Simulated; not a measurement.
## How the smallest direct gap on the k points sampled of Al3BC (P6₃/mmc, No. 194, 10 atoms in the cell; start mp-1228446) moves with the method

No measured value is used here.

| level (code) | value (eV) |
|---|---|
| LDA | 1.64 |
| PBEsol | 1.61 |
| HSE06 | (withheld) |
| PBE0 | 2.99 |

Complete the blanks.


- HSE06, value (eV): 2.33

At these levels the smallest gap is indirect and lower: LDA 0.45, PBEsol 0.39, HSE06 0.99, PBE0 1.63 eV. Computed values are for a static lattice.  Values are at the PBEsol cell. Cutoffs and k meshes differ between the levels. The program's density-functional and Hartree–Fock values are scalar-relativistic unless marked +SOC, with PAW data made under PBE.

A start named mp-… is a Materials Project structure, which need not be a measured phase.
